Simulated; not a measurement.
Quick settings and what they miss: Ti2Cu (I4/mmm, 3 atoms in the cell)

Self-consistent single point.

```xyz
3
Lattice="-1.4813 1.4813 5.3856 1.4813 -1.4813 5.3856 1.4813 1.4813 -5.3856" Properties=species:S:1:pos:R:3 pbc="T T T"
Ti     0.0000     0.0000     7.1236
Ti     0.0000     0.0000     3.6476
Cu     0.0000     0.0000     0.0000
```

Method of the run: PBEsol, harder PAW files (source: dft) made with PBE (plane waves).

Base settings: basis.ecutwfc = 740 eV; kpoints.mp_grid.grid = 10 10 10; hamiltonian.xc = pbesol; hamiltonian.pseudopotentials = {kind: paw, source: dft}; scf.occupations.method = methfessel_paxton; scf.occupations.width = 0.1 eV.

Tight run (finer mesh or higher cutoff; not a proven limit): basis.ecutwfc: 740 eV → 1035 eV; kpoints.mp_grid.grid: 10 10 10 → 14 14 14; scf.convergence.dr2_threshold: default (1e-07 eV) → 1e-09 eV. It gave Fermi level (on the code's own zero) 13.88 eV; pressure -7.30 GPa; largest force (vector length) 0.077 eV/Å.

Quick runs, as changes from the base:
- A: the base itself
- B: basis.ecutwfc: 740 eV → 590 eV; kpoints.mp_grid.grid: 10 10 10 → 6 6 6; scf.occupations.method: methfessel_paxton → fermi_dirac; scf.occupations.width: 0.1 eV → 0.272 eV
- C: basis.ecutwfc: 740 eV → 445 eV; kpoints.mp_grid.grid: 10 10 10 → 3 3 3; hamiltonian.xc: pbesol → lda; scf.occupations.method: methfessel_paxton → gaussian; scf.occupations.width: 0.1 eV → 0.136 eV [LDA (PW92)]
- D: basis.ecutwfc: 740 eV → 370 eV; kpoints.mp_grid.grid: 10 10 10 → 4 4 4; kpoints.mp_grid.shift: default → 0.5 0.5 0.5
- E: basis.ecutwfc: 740 eV → 520 eV; kpoints.mp_grid.grid: 10 10 10 → 8 8 8; scf.occupations.method: methfessel_paxton → fermi_dirac; scf.occupations.width: 0.1 eV → 0.5 eV; kpoints.mp_grid.shift: default → 0.5 0.5 0.5
- F: basis.ecutwfc: 740 eV → 520 eV; kpoints.mp_grid.grid: 10 10 10 → 4 4 4; hamiltonian.xc: pbesol → lda [LDA (PW92)]

Energies are extrapolated to zero smearing width, which holds to low order in the width alone.

Dashes: energy of C, F, another energy zero.

† marks runs with another functional, U, potentials or spin treatment: their distance from the tight run is not a convergence error alone.

The count of work is k-points × plane waves × bands × iterations; it is no time. 

Pressures in the table are the program's without its Pulay estimate, at a fixed set of plane waves; the tight run's value above holds the estimate.

The starting cell comes from a database of computed structures (which also holds hypothetical and non-ambient phases and stackings), without a prior relaxation at this level. Its lattice was rescaled by a random factor within 2.5 % of one. Spin polarisation is off. In the base run, with a pressure of about -7 GPa the cell is away from its equilibrium volume at this level.

```tsv
run	energy less tight (meV/atom)	pressure less tight (GPa)	largest miss in a force vector (eV/Å)	count of work / tight
A	-0.6	0.00	0.001	0.24
B	26.1	0.63	0.280	0.052
C†	–	-45.26	0.199	0.0057
D	3081.8	-183.78	0.450	0.0098
E	100.4	-1.42	0.670	0.082
F†	–	-12.20	0.157	0.018
```

Among the runs at the tight run's level, the energy misses run from 0.6 to 3081.8 meV/atom.

Keys are those of the program.
